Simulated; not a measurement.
Related cells compared by their density of states at the Fermi level.

Cell A: TiN (rock salt, Fm-3m), 2 atoms in the cell; spin state with PBE: run without spin, k-point mesh 14×14×14 on the run's own vectors.
Space group Fm-3m (No. 225); a = b = c = 4.247 Å, α = β = γ = 90.00°

```csv
atom,site,symmetry,x,y,z
Ti,4a,m-3m,0.0000,0.0000,0.0000
N,4b,m-3m,0.5000,0.5000,0.5000
```
(The calculation used a cell of 2 atoms; values per cell refer to that cell.)

Cell B: RuO2 (rutile, P4₂/mnm), 6 atoms in the cell; spin state with PBE: run without spin, k-point mesh 12×8×8 on the run's own vectors.
```
RuO2
1.0
    0.00000     0.00000     3.11890
    4.52339     0.00000     0.00000
    0.00000     4.52339     0.00000
Ru O
2 4
Cartesian
  2.26170   2.26170   1.55945
  0.00000   0.00000   0.00000
  3.64431   0.87909   1.55945
  0.87909   3.64431   1.55945
  1.38261   1.38261   0.00000
  3.14078   3.14078   0.00000
```

Cell C: TiO2 (rutile, P4₂/mnm), 6 atoms in the cell; spin state with PBE: run without spin, k-point mesh 12×8×8 on the run's own vectors.
```xyz
6
Lattice="0.0000 0.0000 2.9639 4.6433 0.0000 0.0000 0.0000 4.6433 0.0000" Properties=species:S:1:pos:R:3 pbc="T T T"
Ti     2.3217     2.3217     0.0000
Ti     0.0000     0.0000     1.4819
O      3.2265     3.2265     1.4819
O      1.4168     1.4168     1.4819
O      3.7385     0.9049     0.0000
O      0.9049     3.7385     0.0000
```

Cell D: Ru (hcp, P6₃/mmc), 2 atoms in the cell; spin state with PBE: run without spin, k-point mesh 30×30×14 on the run's own vectors.
```
CELL_PARAMETERS angstrom
      2.72185     0.00000     0.00000
     -1.36093     2.35720     0.00000
      0.00000     0.00000     4.29393
ATOMIC_POSITIONS crystal
  Ru 0.33333 0.66667 0.25000
  Ru 0.66667 0.33333 0.75000
```

Computed with an electronic-structure code (plane waves, PAW), the program's default PAW set, cutoff 420 eV, 500 eV for r2SCAN. The structures are at rest with PBE; other levels are single points on them. Neutral cells; Fermi-Dirac smearing of at most 0.10 eV in the solids, energies taken to zero width. The lattices are those relaxed with PBE, so at other levels the solids can be strained, which adds to the spread. The structures are the rest points that the relaxations reached, not proven lowest. No Hubbard U is applied. The runs are scalar-relativistic, without spin-orbit coupling. A dispersion term ran beside these levels; it doesn't touch the electrons. Both spins, broadened by a Gaussian of 0.2 eV on the run's mesh.

Q: What does r2SCAN give for the density of states at the Fermi level of each cell (states/eV per atom)?

A: 
```
system      r2SCAN
------  ----------
A             0.44
B             0.57
C       0 (gapped)
D             0.81
```

With r2SCAN the value is lowest for C and highest for D.

Q: And at the other levels?

A: 
| system | PBE |
|---|---|
| A | 0.45 |
| B | 0.65 |
| C | 0 (gapped) |
| D | 0.84 |

With PBE the value is lowest for C and highest for D.

The program is an electronic-structure code.
